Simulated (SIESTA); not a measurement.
A user runs SIESTA on SiO2 (P6_222, 9 atoms in the cell) and asks whether the run is sound. The aim is a self-consistent single point with DFT, GGA PBEsol, numerical atomic orbitals TZP, PseudoDojo PBEsol standard norm-conserving potentials (rewritten from UPF to PSML).

Cell that was meant: a = 5.0130 Å, b = 5.0130 Å, c = 5.4700 Å, α = 90.00°, β = 90.00°, γ = 120.00°.

Part of the input:

```
XC.authors                   PBEsol
PAO.BasisSize                TZP
PAO.EnergyShift              0.005 Ry
MeshCutoff                   50 Ry
%block kgrid.MonkhorstPack
    6   0   0  0.0
    0   6   0  0.0
```

Log, with long lists cut:

```
reinit: Reading from file input.fdf

reinit: System Name: SiO2
reinit: System Label: siesta

   [... lines left out ...]

outcell: Cell vector modules (Ang)   :    5.013000    5.013000    5.470000
outcell: Cell angles (23,13,12) (deg):     90.0000     90.0000    120.0000
outcell: Cell volume (Ang**3)        :    119.0456
new_DM -- step:     1
Initializing Density Matrix...

Attempting to read DM from file... Failed...
DM filled with atomic data:

InitMesh: MESH = 20 x 20 x 24 = 9600
InitMesh: Mesh cutoff (required, used) =    50.000    53.205 Ry

stepf: Methfessel-Paxton step function
       Using Hermite-Gauss polynomials of order  0
        iscf     Eharris(eV)        E_KS(eV)     FreeEng(eV)     dDmax    Ef(eV) dHmax(eV)
   scf:    1    -3019.485285    -3043.325396    -3043.325396  1.506499 -6.056701  6.963586
   scf:    2    -3049.688627    -3046.645670    -3046.645670  0.032226 -5.709680  5.245274
   scf:    3    -3052.609043    -3051.072378    -3051.072378  0.107322 -4.690779  0.170197
   scf:    4    -3051.082343    -3051.078637    -3051.078637  0.003351 -4.720502  0.090385
   scf:    5    -3051.084038    -3051.081706    -3051.081706  0.008470 -4.719870  0.053265
   scf:    6    -3051.082642    -3051.082205    -3051.082205  0.002535 -4.711164  0.042655
   scf:    7    -3051.082489    -3051.082511    -3051.082511  0.001188 -4.720641  0.013657
   scf:    8    -3051.082550    -3051.082536    -3051.082536  0.000181 -4.717825  0.002999
   scf:    9    -3051.082537    -3051.082536    -3051.082536  0.000050 -4.717129  0.001130
   scf:   10    -3051.082537    -3051.082537    -3051.082537  0.000059 -4.717192  0.000154
SCF Convergence by DM+H criterion
max |DM_out - DM_in|         :     0.0000589480
max |H_out - H_in|      (eV) :     0.0001541654
SCF cycle converged after 10 iterations

Using DM_out to compute the final energy and forces

siesta: E_KS(eV) =            -3051.0825

siesta: E_KS - E_eggbox =     -3051.0825

siesta: Atomic forces (eV/Ang):
     1   -0.000000    0.000000    0.000152
     2   -0.000000   -0.000000    0.005424
     3   -0.000000    0.000000   -0.005576
     4    5.282190   -3.049580    0.000473
     5    5.244057    2.997126    0.002577
     6   -0.026360    6.040072   -0.003051
     7   -5.282190    3.049580    0.000473
     8   -5.244057   -2.997126    0.002577
     9    0.026360   -6.040072   -0.003051
   Tot   -0.000000    0.000000   -0.000002
   [... lines left out ...]
siesta: FreeEng =     -3051.082537
   [... lines left out ...]
siesta:     0.005738   -0.136207    0.000000
siesta:     0.000000   -0.000000   -0.168934

siesta: Cell volume =        119.045596 Ang**3

siesta: Pressure (static):
siesta:                Solid            Molecule  Units
siesta:           0.00162634          0.00293971  Ry/Bohr**3
siesta:           0.14932326          0.26991165  eV/Ang**3
siesta:         239.24223080        432.44613663  kBar
```

Is anything amiss in this input, and did it matter?

The run is not sound. The fault is a real-space grid far too coarse (MeshCutoff 50 Ry). In SIESTA this cutoff doesn't change the atomic-orbital basis. It sets the grid on which the density and the local potentials are integrated, and on so coarse a grid energies, forces and stress go wrong. To fix it, raise MeshCutoff and check convergence. The run converged in 10 iterations without an error; against the sound input the free energy falls by 514 meV/atom, the pressure goes from 3.08 to 23.92 GPa, the largest force goes from 0.429 to 6.099 eV/Å and the gap on the mesh goes from 5.757 to 5.715 eV.

The sound input it was made from differs as follows (other fixes are possible):
```diff
-MeshCutoff                   50 Ry
+MeshCutoff                   350 Ry
```

With that input, the run converged in 9 iterations: free energy E − TS -3046.4574 eV; top of the valence band (on the code's own zero) -8.19 eV; gap on the k-point mesh 5.76 eV; pressure 3.08 GPa; largest force (vector length) 0.429 eV/Å (DFT, GGA PBEsol, numerical atomic orbitals TZP, PseudoDojo PBEsol standard norm-conserving potentials (rewritten from UPF to PSML)).

On the sound input: the starting cell comes from a database of published, mostly measured structures (it also holds non-ambient and calculated ones), without a prior relaxation at this level. Values carry the incompleteness of an atom-centred basis. With a pressure of about 3 GPa the cell is away from its equilibrium volume at this level.
